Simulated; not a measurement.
BaSnO₃ (Pm-3m) under biaxial stress xx = yy (compression positive): electron conductivity mass by PBEsol with spin-orbit coupling, rigid bands (plane waves, PAW). The unloaded cell, whose axes the loads refer to:

BaSnO3 is taken in the cubic space group Pm-3m (No. 221), the cubic perovskite structure, Pearson symbol cP5. Cell: a = b = c = 4.1219 Å, α = β = γ = 90.00°. Ba on 1b is coordinated by 12 O at 2.915 Å (cuboctahedral). Sn on 1a has 6 O at 2.061 Å (octahedral). O on 3d sees 2 Sn at 2.061 Å and 4 Ba at 2.915 Å (octahedral). (Neighbours: up to the widest gap in distance over summed covalent radii, below 1.35, at either atom; cation-cation and far metal-metal contacts left out.)

| biaxial stress xx = yy (compression positive) (GPa) | volume per atom (Å³) | electron conductivity mass (mₑ) |
|---|---|---|
| -2 | 14.13 | 0.163 |
| -1 | 14.07 | ? |
| 0 | 14.01 | 0.170 |
| 1 | 13.95 | 0.173 |
| 2 | 13.89 | 0.177 |

Problem. Fit a straight line to ln(electron conductivity mass) against the load over the rows given, and predict the row at -1 GPa.

Solution. The means are x̄ = 0.250 GPa and ȳ = -1.7680; Σ(x − x̄)(y − ȳ) = 0.1783 and Σ(x − x̄)² = 8.750, so the slope is 2.04 % per GPa, and the rows given lie within 0.17 % of the line. At -1 GPa the line gives 0.166 mₑ; the calculation gives 0.166 mₑ, the same to the three figures given.

Masses are for dilute carriers at 300 K, harmonic means over directions unless an axis is named. Stresses and pressures are the targets of the relaxation. The structure type is held at every load. Geometry: cell and atoms relaxed with PBEsol.
